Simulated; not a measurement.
Starting structure for Pt on the 1x1 (110) surface of zinc-blende InP (cut with top plane In + P), one in a 2x1 cell, started at the site 'hollow In-In-P-P'.

Host crystal: zinc-blende InP, with a band gap (PBE, scalar-relativistic without spin-orbit coupling).

```
CELL_PARAMETERS angstrom
      8.42871     0.00000     0.00000
      0.00000     5.96000     0.00000
      0.00000     0.00000    27.50000
ATOMIC_POSITIONS crystal
  In 0.25000 0.55028 0.36260
  In 0.75000 0.55028 0.36260
  P  0.00000 0.76054 0.33871
  P  0.50000 0.76054 0.33871
  In 0.00000 0.97719 0.42064
  In 0.50000 0.97719 0.42064
  P  0.25000 0.22817 0.42353
  P  0.75000 0.22817 0.42353
  In 0.25000 0.48180 0.50000
  In 0.75000 0.48180 0.50000
  P  0.00000 0.73588 0.50000
  P  0.50000 0.73588 0.50000
  In 0.00000 0.97718 0.57935
  In 0.50000 0.97718 0.57935
  P  0.25000 0.22815 0.57648
  P  0.75000 0.22815 0.57648
  In 0.25000 0.55027 0.63740
  In 0.75000 0.55027 0.63740
  P  0.00000 0.76053 0.66129
  P  0.50000 0.76053 0.66129
  Pt 0.50000 0.23454 0.68965
```

These are PBE (plane waves to 420 eV, PAW) values and carry that method's errors.

Slab: 21 atoms, 8.9 Å thick at the start under the adsorbate (thin: gaps and levels are the slab's own); k 3x4x1, smearing 0.01 eV, dipole-corrected; 8 atoms held, the rest relaxed; held to the start's symmetry, so lower structures may exist; spin-polarised, no spin-orbit, no U, no dispersion correction. Held atoms (counted from 1): 1, 2, 3, 4, 5, 6, 7, 8.

Q: Which atoms move most when this structure relaxes, how far, and what energy is gained?

A: the energy falls by 1.53 eV; the adsorbate ended below the top plane of the host. The run ends with a moment of 0.0 μB a cell. At the end it is bonded to 3 In + 3 P. In PBE it is, or lies within 0.03 eV of, the lowest of the starts that converged. Moves over a fifth of the largest (Å, atoms counted from 1):

```
atom     Δx     Δy     Δz
----  -----  -----  -----
Pt21   0.00   0.26  -1.61
P20    0.00   0.65  -0.11
In14   0.00  -0.22  -0.40
In17   0.14   0.18   0.38
In18  -0.14   0.18   0.38
```

Path of the relaxation:

```tsv
step	E − E_final (eV)
1	1.530
3	0.549
6	0.341
8	0.336
10	0.280
12	0.097
15	0.002
17	0.000
```
